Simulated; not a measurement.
Input of the mobility step, PBEsol, finite-displacement electron-phonon coupling, linearised Boltzmann equation, C (Fd-3m). Condition of this run: supercell 3x3x3, k mesh 9x9x9.

Input:
```
crystal:
  lattice:
    - [0.0, 1.7769040303, 1.7769040303]
    - [1.7769040303, 0.0, 1.7769040303]
    - [1.7769040303, 1.7769040303, 0.0]
  atoms:
    - { symbol: C, position: [0.0, 0.0, 0.0] }
    - { symbol: C, position: [0.25, 0.25, 0.25] }
kpoints:
  mp_grid: { grid: [9, 9, 9] }
hamiltonian:
  xc: pbesol
  pseudopotentials: { kind: paw }
scf:
  occupations: { method: fixed }
phonons:
  supercell: [3, 3, 3]
  carrier_mobility: { temperatures: [150, 200, 250, 300, 350, 400, 500, 600] }
```

An excerpt of its output:

```
--- Carrier mobility (electrons): potentials and phonons of a 3×3×3 supercell ---
  scattering by the run's harmonic phonons alone; scattering by impurities, by other carriers and their screening is left out, and so is spin–orbit coupling
  band edge at 17.5202 eV
  valley at (0.0000 0.3689 0.3689), 6 points alike, 0.00 meV above the edge
  a displaced site's charge and quadrupole, each over the dielectric constant: up to 0.000 e and 0.192 e·Å; the charges' sum missed by 0.156 e
  the run chose the mesh 122×122×122 (1.5 steps from a valley's bottom to the thermal energy of 150 K, as the couplings on a denser one leave too little of the memory); type phonons.carrier_mobility.mesh for another
  mobility, cm²/(V·s), of a tensor a third of its trace; what the velocities' spread within the cells of the mesh adds; mean energy transported, in kT; Lorenz number, in (k/e)²:
           mesh  steps/k_T     T (K)         cm⁻³     solution         MRTA        SERTA  in cells    energy    Lorenz
    122×122×122       1.46    150.00          few     5.4764e3     5.4331e3     5.2958e3    7.98 %     1.961     1.905
    122×122×122       1.68    200.00          few     3.4138e3     3.3986e3     3.3114e3    6.04 %     1.958     1.846
    122×122×122       1.88    250.00          few     2.3183e3     2.3096e3     2.2521e3    4.82 %     1.941     1.722
    122×122×122       2.06    300.00          few     1.6363e3     1.6303e3     1.5924e3    4.00 %     1.914     1.565
    122×122×122       2.23    350.00          few     1.1815e3     1.1771e3     1.1522e3    3.41 %     1.879     1.413
    122×122×122       2.38    400.00          few     8.7024e2     8.6697e2     8.5058e2    2.98 %     1.839     1.285
    122×122×122       2.66    500.00          few     5.0245e2     5.0060e2     4.9321e2    2.41 %     1.760     1.129
    122×122×122       2.91    600.00          few     3.1481e2     3.1374e2     3.1011e2    2.06 %     1.697     1.082
       61×61×61       0.73    150.00          few     5.9367e3     5.8860e3     5.8660e3   31.19 %     1.866     1.884
       61×61×61       0.84    200.00          few     3.5918e3     3.5734e3     3.5528e3   24.16 %     1.892     1.850
       61×61×61       0.94    250.00          few     2.3959e3     2.3855e3     2.3682e3   19.48 %     1.898     1.733
       61×61×61       1.03    300.00          few     1.6707e3     1.6640e3     1.6509e3   16.14 %     1.886     1.575
       61×61×61       1.11    350.00          few     1.1975e3     1.1927e3     1.1831e3   13.74 %     1.861     1.420
       61×61×61       1.19    400.00          few     8.7776e2     8.7428e2     8.6758e2   11.98 %     1.828     1.290
       61×61×61       1.33    500.00          few     5.0426e2     5.0233e2     4.9914e2    9.66 %     1.755     1.131
       61×61×61       1.46    600.00          few     3.1525e2     3.1415e2     3.1257e2    8.21 %     1.695     1.082
  SERTA leaves out what is scattered into a state
  not converged in the mesh: from the mesh of half the divisions the mobility moves by up to 8.40 %; 8.0 % of it stand in the velocities' spread within the cells; MRTA moves by up to 8.34 %; SERTA moves by up to 10.77 % and is not to be used
  the changes of the potential over all sites missed a rigid shift's by 0.01 % (the site terms' by 0.47 %)
  the long waves of the potentials, up to 1.021 1/Å, are read off 3 elongated supercells
  the phonons are corrected at the wavevectors of the elongated supercells: the repeat alone misses a frequency there by up to 5.52 %, and what leaves one of them out by up to 3.00 %
```

Scattering by harmonic phonons alone: no impurities, screening or carrier-carrier scattering, bands fixed at 0 K. From a coarser fine mesh the mobilities of the full solution move by up to 8.4 %, most at 150 K. The mesh was bound by memory.
